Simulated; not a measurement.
Start of a relaxation of Zr-slab on MoS2 (a run towards one local minimum of the spacing) (MoS2 trigonal-prismatic (1H); facing atoms over hollows or bridges; layers strained to one cell):

```xyz
7
Lattice="3.1540 0.0000 0.0000 -1.5770 2.7314 0.0000 0.0000 0.0000 31.7000" Properties=species:S:1:pos:R:3 pbc="T T T"
S      1.5770     0.9105     9.0000
Mo     0.0000     1.8210    10.5600
S      1.5770     0.9105    12.1200
Zr     0.0000     1.8210    15.0200
Zr     0.0000     0.0000    17.5800
Zr     0.0000     1.8210    20.1400
Zr     0.0000     0.0000    22.7000
```

The numbers are results of PBE (plane waves to 420 eV, PAW), not measurements. Scalar-relativistic, without spin–orbit coupling; the runs are not spin-polarised. Its k-point mesh 15×15×1, Fermi–Dirac width 0.05 eV. A dipole correction is on.

Without a dispersion term the force test is met over a range of spacings. Held fixed: the whole cell; x and y of atoms 6, 7 are held; free forces relaxed under 0.012 eV/Å.

Problem. What does it relax into, and how much energy is released?

Solution. The energy falls by 0.720 eV, and the end has space group P3m1, which the start had and the run cannot lower; the largest move of an atom within the cell is 0.619 Å (S3).

```xyz
7
Lattice="3.1540 0.0000 0.0000 -1.5770 2.7314 0.0000 0.0000 0.0000 31.7000" Properties=species:S:1:pos:R:3 pbc="T T T"
S      1.5770     0.9105     9.4629
Mo     0.0000     1.8210    11.0111
S      1.5770     0.9105    12.7389
Zr     0.0000     1.8210    14.5408
Zr     0.0000     0.0000    17.1752
Zr     0.0000     1.8210    19.8580
Zr     0.0000     0.0000    22.3331
```
